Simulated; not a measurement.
The starting structures come from a database of crystals and need not be the phases stable at ambient conditions.

 Where the default PAW files enter, the runs use the earlier of the program's two default sets.

Crystal: BiClO (P4/nmm, not sure to be the ambient phase, 6 atoms a cell, 18.7 Å³ an atom); both levels run on this one cell.

Complex bands along the normal of (001) by the program (plane waves, PAW, no spin-orbit coupling). r2SCAN gives a gap of 3.07 eV and a slowest mid-gap decay of 0.303 1/Å.

Task: What does PBE give on the same cell, and what does that do to the current through 2 nm?

Result: Gap 2.66 eV, κ = 0.281 1/Å. The mid-gap transmission through 2 nm changes by exp(2 × 20 × (0.303 − 0.281)) = a factor of 2.4 against r2SCAN.

The program is a quantum-chemistry and plane-wave code.
